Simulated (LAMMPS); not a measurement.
LAMMPS 22 Jul 2025, classical MD, ReaxFF (ffield.reax.ZnOH): ZnO, 2744 atoms.

- task: MD, nve
- potential: ReaxFF, ffield.reax.ZnOH
- copies of the repeat unit: 7×7×7
- shape (slab and sphere leave vacuum in the box): bulk
- temperature: 800 K
- steps: 300
- timestep: 0.25 fs
- neighbor skin: 4 Å
- neigh_modify: every 1 delay 0 check yes
- thermo: 100
- tolerance of fix qeq/reaxff: 1e-06
- newton: on (default)
- atom_modify sort (bins of 2 Å where set): 1000 (default)
- comm_style: brick (default)
- box: 22.8 × 39.4 × 36.4 Å
- start: generated wurtzite lattice, warmed in an untimed run
- compared values: energy and forces of the first step, drift over the run

Machine: one whole node, Arm Neoverse V2, 96 cores on 1 socket, no SMT, 1 L3 cache group.

Run on 32 ranks, it takes 8.6 s from launch to exit:

```bash
# ahead of the timed run: OMP_NUM_THREADS=1 mpirun -np 48 lmp -in in.warm -log none -nocite
OMP_NUM_THREADS=1 mpirun -np 32 lmp -in in.lmp -log log.lammps -nocite
```

From its output:

```
  using 1 OpenMP thread(s) per MPI task
  2 by 4 by 4 MPI processor grid
  2744 atoms
  master list distance cutoff = 14
  ghost atom cutoff = 14
Per MPI rank memory allocation (min/avg/max) = 84.38 | 87.65 | 90.59 Mbytes
93.7% CPU use with 32 MPI tasks x 1 OpenMP threads
...
Loop time of 8.26776 on 32 procs for 300 steps with 2744 atoms

Performance: 0.784 ns/day, 30.621 hours/ns, 36.286 timesteps/s, 99.567 katom-step/s
93.7% CPU use with 32 MPI tasks x 1 OpenMP threads

MPI task timing breakdown:
Section |  min time  |  avg time  |  max time  |%varavg| %total
---------------------------------------------------------------
Pair    | 6.3968     | 6.8081     | 7.1878     |   7.3 | 82.34
Neigh   | 0          | 0          | 0          |   0.0 |  0.00
Comm    | 0.056641   | 0.4332     | 0.84325    |  28.8 |  5.24
Output  | 8.0101e-05 | 0.0001023  | 0.00016359 |   0.0 |  0.00
Modify  | 1.0202     | 1.0215     | 1.0224     |   0.1 | 12.36
Other   |            | 0.004868   |            |       |  0.06

Nlocal:          85.75 ave         103 max          69 min
Histogram: 3 1 5 2 2 8 3 4 3 1
Nghost:        4483.91 ave        4667 max        4303 min
Histogram: 8 0 0 0 9 7 0 0 0 8
Neighs:        79682.8 ave       94826 max       64679 min
Histogram: 3 1 4 3 2 8 3 4 3 1

Total # of neighbors = 2549850
Ave neighs/atom = 929.24563
Neighbor list builds = 0
Dangerous builds = 0
```

Each time is the median wall time of two to five repeats, run one at a time on the otherwise empty machine; start-up is included. Processes are pinned to neighbouring cores unless said otherwise. Build: PyPI wheel: MPICH, OPENMP and OPT packages. Other compilers and libraries give other times. Scratch files lie in a memory file system. A preparatory run goes ahead and isn't timed.

Read the timing block: which change would cut the largest part, on the same cores and with the result kept within 1.0 meV/atom in energy, 10 meV/Å in forces on 48 atoms, 0.20 meV an atom in drift of the total energy?

The largest part is pair forces (Pair), 79 % of the time from launch to exit. Over the ranks it runs from 6.4 to 7.2 s, at 86 atoms a rank on average. One change that relieves it (others may too): going from skin = 4 Å to skin = 0.2 Å, one of the fastest among the values tried that keep the result: 8.6 s to 5.2 s (1.7× as fast). List entries an atom go from 929 to 337, Neigh from 0 to 0.13 s and Pair from 6.8 to 3.6 s. Neighbour list builds go from 0 to 19. These two results differ by: energy equal as printed, forces on 48 atoms under 0.001 meV/Å, drift of the total energy under 0.001 meV an atom. Others tried: skin = 0.5 Å (5.3 s); skin = 1 Å (5.5 s); skin = 1.5 Å (6.2 s); skin = 2 Å (6.6 s); skin = 3 Å (7.5 s). 3 planned settings were not run, for want of time.
